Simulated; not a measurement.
Base system: an 8-atom supercell of NiGe (space group Pnma, No. 62; a = 5.323 Å, b = 3.438 Å, c = 5.729 Å; non-magnetic) at its relaxed geometry.

Computed with PBEsol/PAW, scalar-relativistic without spin-orbit coupling.

Perturbation: a neutral Li interstitial (started 1.91 Å from the nearest host atom), atoms relaxed at fixed cell, starting from a slightly rattled geometry.

Task: How does this affect the final site of the added atom?

Result: The final site of the added atom amounts to 4 Ge at 2.13–2.24 Å and 5 Ni at 2.28–2.41 Å.

Task: What does the calculation give for the largest displacement of a host atom from its site in the perfect cell after the change?

Result: The largest displacement of a host atom from its site in the perfect cell is 0.35 Å.

Other magnetic orders, which the real material may have, were not ruled out. In so small a cell the defect repeats every few ångströms: this is an ordered compound, not a dilute defect. Starting moments died away, wholly or in part, for Li interstitial (started 1.91 Å from the nearest host atom) and the base; another magnetic solution may exist. Spin-polarised in the final run: Li interstitial (started 1.91 Å from the nearest host atom); the other runs are not. The defect cell is spin-polarised and ends with 0.0 μB.
